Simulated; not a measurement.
CsCl-type AuZn (cubic form, which distorts at low temperature), treated with r²SCAN (plane waves, PAW).

Settings: plane-wave cutoff 600 eV, 20×20×20 k mesh, Fermi–Dirac smearing of the program's default width, scalar-relativistic PAW data made under PBE.

Computed at the level's own relaxed cell.

```
CELL_PARAMETERS angstrom
      3.14885     0.00000     0.00000
      0.00000     3.14885     0.00000
      0.00000     0.00000     3.14885
ATOMIC_POSITIONS crystal
  Zn 0.50000 0.50000 0.50000
  Au 0.00000 0.00000 0.00000
```

Problem. Give the elastic tensor (Voigt notation, GPa, ions relaxed, in the Cartesian axes of the cell as printed).

Solution. 
```
  137.8   133.3   133.3     0.0     0.0     0.0
  133.3   137.8   133.3     0.0     0.0     0.0
  133.3   133.3   137.8     0.0     0.0     0.0
    0.0     0.0     0.0    51.1     0.0     0.0
    0.0     0.0     0.0     0.0    51.1     0.0
    0.0     0.0     0.0     0.0     0.0    51.1
```

Note: symmetry holds this phase in the static calculation, where it need not be a minimum.

Spin–orbit coupling is not included; it can shift volumes and moduli of such heavy elements.

Static lattice: no zero-point or thermal effects.
